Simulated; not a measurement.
The parent structure is TiSe$_{2}$ in the CdI2 type structure (space group P-3m1, No. 164; layered, stacked along the Cartesian z axis).

```
CELL_PARAMETERS angstrom
      3.54338     0.00000     0.00000
     -1.77169     3.06865     0.00000
      0.00000     0.00000     6.07545
ATOMIC_POSITIONS crystal
  Ti 0.00000 0.00000 0.00000
  Se 0.33333 0.66667 0.25039
  Se 0.66667 0.33333 0.74961
```

Method: r2SCAN+rVV10, PAW, 500 eV (scalar-relativistic without spin-orbit coupling).

Before the change:

The shortest interatomic distance is 2.549 Å.

The change: a free-standing slab of 1 layer (3 atoms, 3 a layer) is cut normal to the stacking axis, with 15 Å of vacuum and the in-plane cell relaxed.

Q: What does the calculation give for the shortest interatomic distance and excess energy per area of both faces after the change?

A: The shortest interatomic distance is nearly the same (2.549 Å against 2.550 Å); the excess energy per area of both faces (slab less bulk energy over the cell's area: twice a surface energy) is 0.35 J/m² (uncertain by up to 0.04 J/m²).

Slab and bulk use different k-meshes, which limits the precision of the excess energy. Stability against distortions was not tested. The final runs are not spin-polarised.
